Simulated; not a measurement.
Base system: SnO (space group P4/nmm, No. 129; a = 3.769 Å, c = 4.557 Å; layered, stacked along the Cartesian z axis; relaxed with 0.1 eV smearing). Axes: x, y, z lie along a, b, c of the conventional cell.

Computed with PBEsol-D3(BJ)/PAW, without spin-orbit coupling.

For the base:

- Shortest interatomic distance: 2.211 Å
- Pressure: 0.0 GPa

It is then changed as follows: uniaxial strain ε_zz = −2.40 %, all other strain components held at zero, atoms relaxed at fixed cell.

### Question
What does the calculation give for the shortest interatomic distance after the change?

### Answer
The shortest interatomic distance drops by 0.004 Å to 2.207 Å.

### Question
What happens to the largest internal atomic displacement?

### Answer
The largest internal atomic displacement is 0.021 Å.

### Question
Estimate the effect on the pressure.

### Answer
The pressure (mean of the normal stresses, compression positive) goes from zero to 0.9 GPa.

### Question
How does this affect the energy relative to the base?

### Answer
The energy rises by 1.9 meV/atom.

Stability against distortions was not tested. All final runs are without spin polarisation.
